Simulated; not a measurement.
# Gaps of 9 crystals under hydrostatic pressure

Cells relaxed with PBEsol to the stress (compression positive), bands by r2SCAN with spin-orbit coupling, rigid bands (plane waves, PAW). The ln V is that of the volume.

```
Crystal                          gap unloaded (eV)  tension (GPa)  ln V (%)  gap (eV)  compression (GPa)  ln V (%)  gap (eV)
-------------------------------  -----------------  -------------  --------  --------  -----------------  --------  --------
hexagonal-diamond Si (P6_3/mmc)              0.577          -1.80      2.00     0.619               1.80     -1.84     0.536
wurtzite GaAs (P6_3mc)                       0.902          -1.20      1.80     0.758               1.20     -1.68     1.028
zincblende BP (F-43m)                        1.383          -8.00      5.21     1.455               8.00     -4.35     1.319
zincblende SiC (F-43m)                       1.711         -15.00      7.90     1.758              20.00     -7.77     1.655
zincblende GaP (F-43m)                       1.806          -2.80      3.56     1.864               2.80     -3.07     1.753
wurtzite SiC (P6_3mc)                        2.650         -10.00      4.95     2.720              10.00     -4.15     2.587
zincblende ZnS (F-43m)                       2.770          -1.00      1.30     2.709               1.00     -1.24     2.828
wurtzite ZnS (P6_3mc)                        2.848          -1.00      1.30     2.789               1.00     -1.25     2.909
zincblende AlN (F-43m)                       3.931          -9.00      4.94     3.888              18.00     -7.74     3.991
```

Question: Work out the change of the gap per unit ln V on each side. Which crystal answers most strongly to tension, and does the size follow the gap?

Answer: 
| Crystal | tension (eV) | compression (eV) |
|---|---|---|
| Si (P6_3/mmc) | 2.1 | 2.2 |
| GaAs (P6_3mc) | -8.0 | -7.5 |
| BP (F-43m) | 1.4 | 1.5 |
| SiC (F-43m) | 0.6 | 0.7 |
| GaP (F-43m) | 1.6 | 1.7 |
| SiC (P6_3mc) | 1.4 | 1.5 |
| ZnS (F-43m) | -4.7 | -4.7 |
| ZnS (P6_3mc) | -4.5 | -4.9 |
| AlN (F-43m) | -0.9 | -0.8 |

Strongest under tension, with those that 0.01 eV in the gaps can't tell from it: GaAs (P6_3mc). The rank correlation of the size under tension with the unloaded gap is -0.15. In 0 of 9 crystals the two values differ in sign, which marks a turning point of the gap near zero load.

Gaps are resolved to about 0.01 eV, and the values are means up to the load shown; the lowest valley can differ between crystals and loads. Every relaxation keeps its starting phase, so transitions and fracture can't show.

Si (P6_3/mmc) is not the form stable at room temperature and pressure; it is a metastable, high-pressure, high- or low-temperature or hypothetical form. GaAs (P6_3mc) is not the form stable at room temperature and pressure; it is a metastable, high-pressure, high- or low-temperature or hypothetical form. ZnS (P6_3mc) is not the form stable at room temperature and pressure; it is a metastable, high-pressure, high- or low-temperature or hypothetical form. AlN (F-43m) is not the form stable at room temperature and pressure; it is a metastable, high-pressure, high- or low-temperature or hypothetical form.
